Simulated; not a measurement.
Step 2 of the relaxation of Gd on the Hf site in monoclinic HfO2, charge −1: positions (Å) and forces (eV/Å). Level of theory: PBE, PAW (plane waves to 420 eV). 2×2×2 shifted k-points, spin-polarised from a moment of 7 μB. The relaxation began from host sites, with small random moves.

```
96
Lattice="10.3230 0.0000 0.0034 0.0000 10.4240 0.0000 -1.8001 0.0000 10.5525" Properties=species:S:1:pos:R:3:forces:R:3 pbc="T T T"
Gd     1.2485     0.2186     1.1222   -0.1341   -0.3881   -0.0459
Hf     0.7650     2.3682     3.7425    0.0472    0.6705    0.0021
Hf     3.4723     2.8111     1.5275   -0.0008    0.4680    0.1306
Hf     3.0226     4.9748     4.1735    0.0373    0.1318   -0.0184
O     -0.4279     0.9141     4.4678   -0.0272   -0.3811    0.0756
O     -0.0116     1.8489     1.8785    0.3804   -0.3794   -0.0264
O      1.4380     3.8858     5.1704   -0.0149   -0.1740   -0.2304
O      1.8987     3.9679     2.5002    0.0426   -0.2332    0.1822
O      2.4511     1.3254     2.8760   -0.2322    0.0105   -0.5229
O      2.9592     1.4259     0.0318   -0.3742   -0.4642    0.1512
O      4.2401     3.5102     3.4449    0.0625   -0.0505   -0.0996
O      4.6708     4.3119     0.7968    0.1671    0.0524    0.0520
Hf     0.3485     0.2243     6.3882   -0.1243    0.0948   -0.1273
Hf    -0.1132     2.3836     9.0054   -0.0634   -0.0236   -0.1251
Hf     2.5715     2.8269     6.8046   -0.0273    0.1132    0.2402
Hf     2.1333     4.9870     9.4508   -0.1940   -0.1543    0.0691
O     -1.3750     0.9147     9.6519    0.3230    0.1095    0.0405
O     -0.8671     1.7175     7.0871    0.1001    0.0784   -0.0096
O      0.5403     3.8645    10.4226   -0.1760    0.2877    0.1469
O      0.9796     3.9408     7.7998    0.1014    0.0694   -0.1433
O      1.4794     1.2660     8.0177   -0.0751   -0.0568   -0.1298
O      1.9102     1.3466     5.4156    0.0099   -0.1369    0.0579
O      3.3306     3.5080     8.7093    0.1092   -0.1104   -0.0077
O      3.7781     4.3168     6.0796    0.0391    0.0046   -0.0329
Hf     1.2488     5.4428     1.1135   -0.1938   -0.1323   -0.1408
Hf     0.7782     7.5893     3.7479    0.1905   -0.0518    0.0997
Hf     3.4846     8.0295     1.5549    0.0835   -0.2089   -0.1799
Hf     3.0253    10.1933     4.1738    0.1259   -0.1336    0.3691
O     -0.4301     6.0896     4.4902    0.1504    0.1177    0.0380
O      0.0167     6.9142     1.8712    0.1679   -0.0496   -0.1414
O      1.4332     9.0861     5.1796   -0.0379    0.0401    0.0138
O      1.9618     9.0465     2.6184   -0.3637    0.4069   -0.1928
O      2.3817     6.4680     2.7703   -0.0376   -0.1918   -0.0497
O      2.8238     6.5339     0.1219    0.0122   -0.2386    0.1593
O      4.2394     8.7249     3.4305    0.7044   -0.1830    0.2060
O      4.6858     9.5104     0.8000    0.0463    0.3705   -0.0206
Hf     0.3365     5.4363     6.3757   -0.0570   -0.1596    0.0113
Hf    -0.1087     7.5764     9.0122    0.0302   -0.1543   -0.0552
Hf     2.5804     8.0471     6.8155   -0.0565   -0.0682    0.1227
Hf     2.1072    10.2199     9.4518    0.3020   -0.3931   -0.1504
O     -1.3207     6.0989     9.7644    0.0914    0.2037   -0.1137
O     -0.8694     6.9178     7.1105   -0.0123    0.0720   -0.0369
O      0.6235     8.9884    10.3765   -0.0794    0.4297    0.2753
O      0.9984     9.1670     7.7984   -0.1415    0.0023   -0.1557
O      1.4814     6.4714     8.0368   -0.0863    0.0509   -0.0231
O      1.9286     6.5464     5.4061   -0.0947    0.0991   -0.0483
O      3.3227     8.7088     8.7087    0.1213    0.0168   -0.0191
O      3.7883     9.5203     6.0861   -0.0541    0.1152   -0.1493
Hf     6.3852     0.2224     1.0775    0.2965   -0.1779    0.2266
Hf     5.9382     2.3759     3.7247    0.1361    0.0135    0.2957
Hf     8.6284     2.8745     1.5546   -0.0023   -0.1901   -0.0394
Hf     8.1724     4.9898     4.2027    0.1193   -0.0320   -0.1401
O      4.7597     0.8848     4.4801   -0.0611   -0.0326    0.0228
O      5.2081     1.7140     1.8369   -0.1423    0.0529   -0.0996
O      6.5951     3.8608     5.1600   -0.0303    0.0368    0.0313
O      7.0393     3.9782     2.5379   -0.0918   -0.2082   -0.1264
O      7.5265     1.2615     2.7622    0.0031    0.0477   -0.0940
O      7.9785     1.3475     0.1075   -0.0129    0.0635    0.1678
O      9.3789     3.5222     3.4478   -0.2063    0.3150    0.3375
O      9.8287     4.3464     0.8042    0.0254    0.1189   -0.0608
Hf     5.4901     0.2244     6.3831    0.1157    0.1602   -0.2571
Hf     5.0550     2.3755     9.0222   -0.0226    0.2878   -0.1945
Hf     7.7239     2.8186     6.8123    0.2230    0.0432    0.0784
Hf     7.2873     4.9907     9.4444    0.1450   -0.1062    0.1350
O      3.8573     0.8951     9.7353   -0.0957   -0.2043    0.0873
O      4.2955     1.7193     7.1138   -0.0293   -0.0429   -0.0217
O      5.7026     3.8922    10.4214   -0.1609   -0.1784    0.0184
O      6.1493     3.9464     7.7881   -0.0121   -0.0045    0.0353
O      6.6335     1.2760     8.0299   -0.1829   -0.1369   -0.0363
O      7.0886     1.3382     5.3979   -0.0421   -0.0348    0.0040
O      8.4978     3.5025     8.7141   -0.2144    0.1753   -0.0444
O      8.9358     4.3133     6.0879   -0.0244    0.0368    0.0276
Hf     6.3882     5.4308     1.0984    0.0737    0.0288    0.0310
Hf     5.9571     7.5862     3.7420   -0.1651    0.2171    0.0896
Hf     8.6106     8.0205     1.5437   -0.0504   -0.0881    0.0595
Hf     8.1808    10.1994     4.1690   -0.0618    0.0718    0.0741
O      4.7416     6.1071     4.4795   -0.0077   -0.0280    0.0106
O      5.2083     6.9183     1.8530   -0.1302   -0.0195   -0.0756
O      6.5989     9.0906     5.1486    0.0777   -0.0339    0.0841
O      7.0432     9.1549     2.5271    0.0418    0.0626   -0.1853
O      7.5307     6.4759     2.7662   -0.0323   -0.0638    0.1278
O      7.9747     6.5392     0.1246    0.0522    0.1839   -0.0059
O      9.3795     8.6918     3.4668    0.0034    0.1615   -0.1277
O      9.7316     9.4694     0.7646    0.1175    0.1816   -0.0974
Hf     5.4939     5.4370     6.3782    0.0141   -0.0446   -0.0293
Hf     5.0470     7.6030     9.0125   -0.2045   -0.1101   -0.0052
Hf     7.7423     8.0666     6.8283    0.0591   -0.2676   -0.3784
Hf     7.2728    10.1950     9.4613    0.1692    0.0135   -0.1036
O      3.8502     6.1094     9.7558   -0.1441   -0.0304   -0.0212
O      4.2961     6.9174     7.1096   -0.1013    0.0871    0.0466
O      5.6547     9.0774    10.4149   -0.3008   -0.0597   -0.0538
O      6.1271     9.1505     7.7638    0.1987    0.0427    0.3308
O      6.6277     6.4710     8.0366    0.0470    0.1205    0.0141
O      7.0789     6.5605     5.4061    0.0045   -0.0047    0.0570
O      8.4842     8.6875     8.6959   -0.0734    0.2435    0.2245
O      8.9431     9.5484     6.0699   -0.1068   -0.1635    0.1323
```

The cell's energy here lies 0.23 eV above the relaxed end, reached after 6 steps.
